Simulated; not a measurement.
Consider NbN in the rock salt structure (space group Fm-3m, No. 225; a = 4.422 Å; relaxed with 0.1 eV smearing). Axes: x, y, z lie along the cube axes.

Method: PBE (plane waves to 420 eV, PAW, no spin-orbit coupling).

A first run, uniaxial strain ε_yy = +1.13 %, gives secant values C11 ≈ 600 GPa and C12 ≈ 130 GPa from its stress. A second run applies isotropic strain −1.90 %.

### Question
What does linear elasticity predict for the bulk modulus −ΔP/(ΔV/V₀) in the second run, and what does the run give?

### Answer
Linear elasticity: (C11 + 2 C12)/3 = 290 GPa. The run gives 360 GPa; the difference comes from nonlinear terms: the constants were taken from a stretched cell, and the crystal stiffens under compression.

Stability against distortions to lower symmetry was not tested. The final runs are not spin-polarised.

The program is an electronic-structure code.
